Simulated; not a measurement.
The parent structure is CdS in the wurtzite structure (space group P6_3mc, No. 186; a = 4.1636 Å, c = 6.7672 Å).

The other end (x = 1) is ZnS in the wurtzite structure (space group P6_3mc, No. 186): 19.59 Å³/atom, gap 2.78 eV.

The values are results of r2SCAN, PAW, 500 eV (without spin-orbit coupling), not measurements.

Before the change:

```
Property                             Result
---------------------  --------------------
Band gap                            1.63 eV
Valence-band top at Γ  0.00, 0.00, -0.04 eV
```

The change: a fraction x = 0.333 of the Cd sites is given to Zn, ordered in a cell of 12 atoms (starting symmetry P31m) and fully relaxed.

Starting cell:

```xyz
12
Lattice="0.0000 0.0000 -6.5906 -6.0823 -3.5116 0.0000 0.0000 7.0233 0.0000" Properties=species:S:1:pos:R:3 pbc="T T T"
Zn    -4.0549     4.6822    -6.5841
Cd     0.0000     4.6822    -6.5841
Zn    -2.0274     1.1705    -6.5841
Cd     0.0000     2.3411    -3.2888
Cd    -2.0274     5.8527    -3.2888
Cd    -4.0549     2.3411    -3.2888
S     -4.0549     4.6822    -2.4767
S      0.0000     4.6822    -2.4767
S     -2.0274     1.1705    -2.4767
S      0.0000     2.3411    -5.7720
S     -2.0274     5.8527    -5.7720
S     -4.0549     2.3411    -5.7720
```

### Question
What happens to the band gap?

### Answer
The band gap rises by 0.19 eV (1.63 eV → 1.82 eV).

### Question
Predict the new valence-band top at Γ.

### Answer
The valence-band top at Γ (three highest levels, from the VBM) changes from 0.00, 0.00, -0.04 eV to 0.00, 0.00, -0.14 eV.

These are small ordered cells, not random alloys; other orderings at the same x differ. Whether these cells are dynamically stable was not tested.
